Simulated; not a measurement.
A set of related cells and their density of states at the Fermi level.

Cell A: TaRu (CsCl type, Pm-3m), 2 atoms in the cell; this is a cell whose start was taken from, or built on, an entry of a structure database, and that this text hasn't matched to a measured one; spin state with PBE: run without spin, k-point mesh 16×16×16 on the run's own vectors.
```xyz
2
Lattice="3.1748 0.0000 0.0000 0.0000 3.1748 0.0000 0.0000 0.0000 3.1748" Properties=species:S:1:pos:R:3 pbc="T T T"
Ru     0.0000     0.0000     0.0000
Ta     1.5874     1.5874     1.5874
```

Cell B: TaRu (P4/mmm), 2 atoms in the cell; this is a cell whose start was taken from, or built on, an entry of a structure database, and that this text hasn't matched to a measured one; spin state with PBE: run without spin, k-point mesh 16×16×14 on the run's own vectors.
```
RuTa
1.0
    3.05740     0.00000     0.00000
    0.00000     3.05740     0.00000
    0.00000     0.00000     3.42291
Ru Ta
1 1
Direct
  0.00000   0.00000   0.00000
  0.50000   0.50000   0.50000
```

Plane-wave PAW calculations with the program, its default PAW set, cutoff 500 eV. The structures are at rest with PBE; other levels are single points on them. Neutral cells; Fermi-Dirac smearing of at most 0.10 eV in the solids, energies taken to zero width. The lattices are those relaxed with PBE, so at other levels the solids can be strained. The runs are scalar-relativistic, without spin-orbit coupling. A dispersion term ran beside these levels; it doesn't touch the electrons. Both spins, broadened by a Gaussian of 0.2 eV on the run's mesh.

Q: What does r2SCAN give for the density of states at the Fermi level of each cell (states/eV per atom)?

A: 
```
system  r2SCAN
------  ------
A          1.4
B         0.91
```

With r2SCAN the value of A exceeds that of B by 0.49 states/eV per atom.
